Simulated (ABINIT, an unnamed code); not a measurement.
An ABINIT input for a self-consistent single point of HgS (P3_221, 6 atoms in the cell) (DFT, PBE, plane waves, norm-conserving pseudopotentials (PseudoDojo nc-sr-05 PBE standard)):

```
# HgS, PseudoDojo nc-sr-05 PBE standard
pp_dirpath "./"
pseudos "Hg.upf, S.upf"
acell 3*1.0 Angstrom
rprim
         4.4307097594    0.0000000558    0.0000000000
        -2.2153549280    3.8371071805    0.0000000000
         0.0000000000    0.0000000000    9.7455900000
natom 6
ntypat 2
znucl 80 16
typat 1 1 1 2 2 2
xcart
         2.0224565993    0.0000000255   12.2776640153
        -1.0112283217    1.7514987803    6.1388320076
         3.1751856225    5.4995829817   -0.0000000000
         4.5505482804    0.0000000574    3.0694160038
        -2.2752741899    3.9408903833   15.3470800191
         1.9111398095    3.3101913468    9.2082480114
ecut 66 Ry
ixc 11
occopt 1
nband 41
kptopt 1
ngkpt 5 5 2
nshiftk 1
shiftk 0 0 0
nstep 80
tolvrs 1.0e-12
diemac 6
prtwf 0
prtden 0
```

Give the unnamed-code input for the same structure, mesh, smearing and functional.

This is the input that was run; spellings and numerical settings could be chosen otherwise.

Unnamed-code input:
```yaml
crystal:
  lattice:
    - [4.43071000, 0.00000000, 0.00000000]
    - [-2.21535500, 3.83710700, 0.00000000]
    - [0.00000000, 0.00000000, 9.74559000]
  atoms:
    - { symbol: Hg, position_ang: [1.07023800, 0.00000000, 6.49706325] }
    - { symbol: Hg, position_ang: [-0.53511900, 0.92685320, 3.24852675] }
    - { symbol: Hg, position_ang: [1.68023600, 2.91025380, 0.00000000] }
    - { symbol: S, position_ang: [2.40804658, 0.00000000, 1.62426825] }
    - { symbol: S, position_ang: [-1.20402329, 2.08542928, 8.12132175] }
    - { symbol: S, position_ang: [1.01133171, 1.75167772, 4.87279500] }
kpoints:
  mp_grid: { grid: [5, 5, 2] }
hamiltonian:
  xc: pbe
  pseudopotentials: { kind: paw }
scf:
  occupations: { method: fixed }
output:
  forces: true
  eigenvalues: true
  stress: true
```

Basis, cutoffs, solver keys and any potentials are the target program's own. This input uses DFT, PBE, plane waves, default PAW files.

The starting cell comes from a database of computed structures (which also holds hypothetical and non-ambient phases and stackings), without a prior relaxation at this level.
